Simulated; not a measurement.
Take PtSe2 in the CdI2 type structure (space group P-3m1, No. 164; a = 3.7391 Å, c = 4.6295 Å; layered) as the base. This cell is relaxed with PBEsol-D3(BJ), which pulls the layers much closer together than in the real crystal.

Perturbation: a free-standing slab of 1 layer (3 atoms, 3 a layer) is cut normal to the stacking axis, with 15 Å of vacuum and the in-plane cell relaxed.

Levels (PAW): PBEsol-D3(BJ) (420 eV, scalar-relativistic without spin-orbit coupling); r2SCAN (500 eV, no SOC).

The geometry is relaxed with PBEsol-D3(BJ).

| Quantity | Value |
|---|---|
| PBEsol-D3(BJ) band gap | 1.36 eV |
| PBEsol-D3(BJ) gap character | indirect, Γ–M (15 % along) → Γ–M (46 % along) |
| PBEsol-D3(BJ) smallest direct gap | 1.58 eV |

What does r2SCAN give at this geometry for the band gap, gap character and smallest direct gap?

The band gap goes up by 0.26 eV (1.36 eV → 1.62 eV); the gap character stays indirect, from a point on Γ–M near Γ → Γ–M (46 % along), with the top of the valence band flat to within a few meV between Γ and that point; the smallest direct gap goes up by 0.28 eV, from 1.58 eV to 1.86 eV.

Single points use the geometry relaxed with PBEsol-D3(BJ). Spin-orbit coupling, missing from the scalar runs, can matter with Pt. Stability against distortions was not tested. All final runs are without spin polarisation.
